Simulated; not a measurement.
Run on TlPdF₃ (P1, 5 atoms in the cell): zone-centre phonon calculation.

Method of the run: LDA (PW92), default PAW files made with PBE (plane waves).

```
CELL_PARAMETERS angstrom
      4.29269     0.00000     0.00000
      0.01633     4.29273     0.00000
      0.00345     0.03399     4.29343
ATOMIC_POSITIONS crystal
  Tl 0.99901 0.99809 0.99339
  Pd 0.50009 0.49781 0.48724
  F  0.00007 0.49642 0.48572
  F  0.50151 0.49987 0.98714
  F  0.49931 0.99780 0.48651
```

Reference input (self-consistent single point, DFT, LDA (PW92), plane waves, default PAW files made with PBE): basis.ecutwfc = 420 eV; kpoints.mp_grid.grid = 6 6 6; hamiltonian.xc = lda; hamiltonian.pseudopotentials = {kind: paw} (the program's default PAW files); scf.occupations.method = gaussian; scf.occupations.width = 0.1 eV. This run's input differs from it in these lines:

```diff
@@ -21,6 +21,4 @@
   occupations: { method: gaussian, width: 0.1 eV }
-output:
-  forces: true
-  eigenvalues: true
-  stress: true
+phonons:
+  method: dfpt
```

Log, with long lists cut:

```
SCF iter   1: F=—  HF=-20370.787849 eV  |F-HF|=—  |Δ(HF+E_count)|=         —  Δρ=1.79e-2  dr2=1.82e-1  ethr=1.77e-3  ⟨swp⟩=5.6  Hψ=13978  notcnv=0  defer=4
all-band conjugate gradients solve this SCF's bands
preconditioner: auto → LDOS
SCF iter   2: F=—  HF=-20370.813128 eV  |F-HF|=—  |Δ(HF+E_count)|=   2.53e-2  Δρ=2.28e-2  dr2=2.40e-1  ethr=3.50e-4  ⟨swp⟩=2.5  Hψ=7958  notcnv=0  defer=126
   [... lines left out ...]
SCF iter   7: F=—  HF=-20370.734227 eV  |F-HF|=—  |Δ(HF+E_count)|=   1.19e-6  Δρ=7.31e-6  dr2=5.83e-8  ethr=1.06e-9  ⟨swp⟩=2.1  Hψ=5398  notcnv=0  defer=124
SCF iter   8: F=—  HF=-20370.734227 eV  |F-HF|=—  |Δ(HF+E_count)|=   1.73e-8  Δρ=2.65e-6  dr2=2.70e-9  ethr=1.12e-10  ⟨swp⟩=2.2  Hψ=5248  notcnv=0  defer=124
SCF iter   9: F=—  HF=-20370.734227 eV  |F-HF|=—  |Δ(HF+E_count)|=  3.64e-11  Δρ=5.48e-7  dr2=1.46e-10  ethr=5.18e-12  ⟨swp⟩=2.0  Hψ=5591  notcnv=0  defer=124
SCF iter  10: F=-20370.734227 eV  HF=-20370.734227 eV  |F-HF|=3.64e-12  |Δ(HF+E_count)|=  4.00e-11  Δρ=1.29e-7  dr2=2.93e-12  ethr=1.00e-12  ⟨swp⟩=9.5  Hψ=18123  notcnv=0
SCF 1 converged in 10 iterations: F = -20370.734227 eV  dr2 = 2.93e-12
DFPT response loops at Γ: preconditioner auto → Kerker (q_TF=auto, 2.544 Å⁻¹) (partly filled bands, converged f_vac=0.037) …
phonon interpolation: 18 periodic images of 14 blocks of the force constants (a block to an ordered pair of atoms and a translation) lie up to 6.40e-3 Å …
Free energy (F): -20370.734227 eV
Internal energy: -20370.726386 eV  (E = F + TS)
E sigma→0 (E₀):  -20370.730306 eV
Entropy (-TS):   -0.007841 eV (-1.568 meV/atom)
Fermi energy:    7.328446 eV
   [... lines left out ...]
  ASR residual: 8.641e-5 → 0.000e0 eV/Å²; symmetrization residual: 5.959e-6 eV/Å²
  ASR residual per site (eV/Å²): 4.47e-5 8.64e-5 7.03e-5 4.04e-5 6.85e-5
  Γ frequencies (cm⁻¹): 0.00 0.00 0.00 11.10 14.41 16.83 157.33 157.75 158.19 172.08 173.16 174.54 397.28 398.01 398.53
  non-analytic LO–TO correction: not included (Born effective charges unavailable; polar crystals: no LO–TO splitting at Γ)
```

The run converged in 10 iterations. 

Summary of the result:
* **Free energy E − TS (on the zero of these files)**: -20370.7342 eV
* **Fermi level (on the code's own zero)**: 7.33 eV
* **Zone-centre frequencies (cm⁻¹; negative means imaginary)**: 0, 0, 0, 11, 14, 17, 157, 158, 158, 172, 173, 175, 397, 398, 399

The starting cell comes from a database of computed structures (which also holds hypothetical and non-ambient phases and stackings), without a prior relaxation at this level, where it is under a tension of about 6.4 GPa; the lowest optical modes can depend strongly on this. Its lattice was rescaled by up to half a per cent. Spin-orbit coupling is off. Spin polarisation is off, so this is the non-magnetic, metallic state. Pd²⁺ (d⁸) in an octahedron of fluoride can carry a moment, and a magnetic state, which was not tried, may lie lower and have other frequencies.

Cost on one core of a shared machine: roughly 6 min.

Keys are those of the program.
